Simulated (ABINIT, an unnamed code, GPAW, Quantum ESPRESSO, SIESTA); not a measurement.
# Code comparison for VN (Fm-3m, 2 atoms in the cell)

Self-consistent single point, at a second geometry (lattice scaled by 0.98). First geometry:

```xyz
2
Lattice="0.0000 2.0852 2.0852 2.0852 0.0000 2.0852 2.0852 2.0852 0.0000" Properties=species:S:1:pos:R:3 pbc="T T T"
V      0.0000     0.0000     0.0000
N      2.0852     2.0852     2.0852
```

Shared settings, as the unnamed code writes them: kpoints.mp_grid.grid = 11 11 11; scf.occupations.method = gaussian; scf.occupations.width = 0.2 eV. Potentials and cutoffs stand in the table.

```json
[
 {"code": "Quantum ESPRESSO", "model": "PBE, PseudoDojo standard norm-conserving (PBE) pseudopotentials", "ΔF from the first geometry (meV/atom)": "-7.9", "pressure (GPa)": "7.33", "cutoff": "85 Ry"},
 {"code": "ABINIT", "model": "PBE, norm-conserving pseudopotentials (PseudoDojo nc-sr-05 PBE standard)", "ΔF from the first geometry (meV/atom)": "-7.9", "pressure (GPa)": "7.32", "cutoff": "1143 eV"},
 {"code": "unnamed code", "model": "PBE, default PAW files", "ΔF from the first geometry (meV/atom)": "-7.7", "pressure (GPa)": "6.75", "cutoff": "420 eV"},
 {"code": "SIESTA", "model": "GGA PBE, numerical atomic orbitals TZP, PseudoDojo PBE standard norm-conserving potentials (rewritten from UPF to PSML)", "ΔF from the first geometry (meV/atom)": "-9.3", "pressure (GPa)": "7.68", "cutoff": "grid 300 Ry"}
]
```

For the unnamed code (by 0.6 GPa) the energy change implies a higher mean pressure, against the two pressures, than for the other programs: a sign of finite-basis (Pulay) stress.

On the unnamed code's run: spin polarisation is off, so a magnetic state, if there is one, cannot be reached.

The spread over the programs: ΔF from the first geometry between -9.3 and -7.7 meV/atom; pressure within 0.93 GPa.

SIESTA uses small atom-centred bases, whose incompleteness enters pressures, forces and empty levels differently from a plane-wave cutoff. The unnamed code's pressure is given at a fixed set of plane waves, as the other plane-wave codes print theirs; with its correction for the finite basis it is 7.37 GPa (the shift of 0.62 GPa shows how far the cutoff is from converged).

The starting cell comes from a database of computed structures (which also holds hypothetical and non-ambient phases and stackings), without a prior relaxation at this level. Its lattice was rescaled by a random factor within 2.5 % of one. For this run, on top of that: lattice scaled by 0.98.

Left out of this page: Elk and FLEUR (not drawn, or without a comparable value), and GPAW (its energy change between the two cells is numerically unsure).

Keys are those of the unnamed code.
